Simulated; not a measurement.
Ta: response to strain

Start from Ta in the bcc (W type) structure (space group Im-3m, No. 229; a = 3.3205 Å; relaxed with 0.1 eV smearing). Axes: x, y, z lie along the cube axes.

Strains are applied to the cell and any free atomic positions relax.

The values are results of PBE, without spin-orbit coupling, not measurements.

Notes on the quantities. energy relative to the base: free energy F; pressure: mean of the normal stresses, compression positive.

| change | energy relative to the base | volume per atom | pressure | space group |
|---|---|---|---|---|
| base | 0 meV/atom | 18.30 Å³ | 0.0 GPa | Im-3m (No. 229) |
| uniaxial strain ε_xx = +1.11 % | +1.8 meV/atom | 18.51 Å³ | -2.1 GPa | I4/mmm (No. 139) |
| uniaxial strain ε_yy = +1.26 % | ? | 18.54 Å³ | ? | I4/mmm (No. 139) |
| tensor shear ε_yz = −0.86 % | +1.2 meV/atom | 18.30 Å³ | 0.0 GPa | Fmmm (No. 69) |

Q: Some entries are withheld; estimate them.

A: 
- uniaxial strain ε_yy = +1.26 %, energy relative to the base: +2.3 meV/atom
- uniaxial strain ε_yy = +1.26 %, pressure: -2.4 GPa

Whether these cells are dynamically stable was not tested. The final runs are not spin-polarised.
